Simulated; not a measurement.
Base system: MoS₂ in the 3R-MoS2 type structure (space group R3m, No. 160; a = 3.1156 Å, c = 17.3564 Å (hexagonal axes); layered, stacked along the Cartesian z axis).

Levels (PAW): PBEsol-D3(BJ) (420 eV, scalar-relativistic without spin-orbit coupling); HSE06 (420 eV, spin-orbit coupling left out).

Its gap is 0.50 eV with PBEsol-D3(BJ) and 1.05 eV with HSE06.

Modification: a negative pressure, −1 GPa.

With PBEsol-D3(BJ) the gap becomes 0.58 eV.

Q: If the HSE06 correction stayed the same, what would the HSE06 gap be, and what does the HSE06 run give?

A: A rigid correction of +0.55 eV gives 1.13 eV. The HSE06 run gives 1.14 eV, so the two effects roughly add.

Single points use the geometry relaxed with PBEsol-D3(BJ). HSE06 gaps are upper bounds (no full band path). Load acts through the strain it causes; cell and atoms are relaxed under it. Whether these cells are dynamically stable was not tested.
